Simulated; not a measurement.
Starting structure for the (100) surface of rock-salt TiC, Y on half the Ti sites of the top plane, c(2x2) (bottom of the slab: a bare face, its two planes held).

```xyz
24
Lattice="3.0639 3.0639 0.0000 -3.0639 3.0639 0.0000 0.0000 0.0000 27.0000" Properties=species:S:1:pos:R:3 pbc="T T T"
C      0.0000     0.0000     8.0387
C      0.0000     3.0639     8.0387
Ti     1.5320     1.5320     8.0387
Ti    -1.5320     1.5320     8.0387
C      1.5320     1.5320    10.2052
C     -1.5320     1.5320    10.2052
Ti     0.0000     0.0000    10.2052
Ti     0.0000     3.0639    10.2052
C      0.0000     0.0000    12.3717
C      0.0000     3.0639    12.3717
Ti     1.5320     1.5320    12.3717
Ti    -1.5320     1.5320    12.3717
C      1.5320     1.5320    14.5383
C     -1.5320     1.5320    14.5383
Ti     0.0000     0.0000    14.5383
Ti     0.0000     3.0639    14.5383
C      0.0000     0.0000    16.7048
C      0.0000     3.0639    16.7048
Ti     1.5320     1.5320    16.7048
Ti    -1.5320     1.5320    16.7048
C      1.5320     1.5320    18.9613
C     -1.5320     1.5320    18.9613
Y      0.0000     0.0000    18.9613
Ti     0.0000     3.0639    18.9613
```

The numbers are results of PBE (plane waves to 420 eV, PAW), not measurements.

Model: 24-atom slab, 10.9 Å thick at the start with caps and adatoms (thin: gaps and levels are the slab's own), 9x9x1 mesh, Fermi-Dirac 0.1 eV, dipole correction, 8 atoms held, the rest relaxed; start symmetry kept, larger cells not searched; no spin, no spin-orbit, no U. Held atoms (counted from 1): 1, 2, 3, 4, 5, 6, 7, 8.

Q: Which atoms move most when this structure relaxes, how far, and what energy is gained?

A: the energy falls by 0.79 eV. It is one candidate, not shown to be the stable structure of the face. Moves over a fifth of the largest (Å, atoms counted from 1):

```json
[
 {"atom": "Y23", "Δx": "0.00", "Δy": "0.00", "Δz": "0.37"},
 {"atom": "Ti24", "Δx": "0.00", "Δy": "0.00", "Δz": "-0.23"}
]
```

Path of the relaxation:

```tsv
step	E − E_final (eV)	largest force component (eV/Å)
1	0.790	3.011
2	0.157	1.029
3	0.031	0.964
4	0.016	0.575
5	0.000	0.036
6	0.000	0.036
7	0.000	0.022
8	0.000	0.001
```
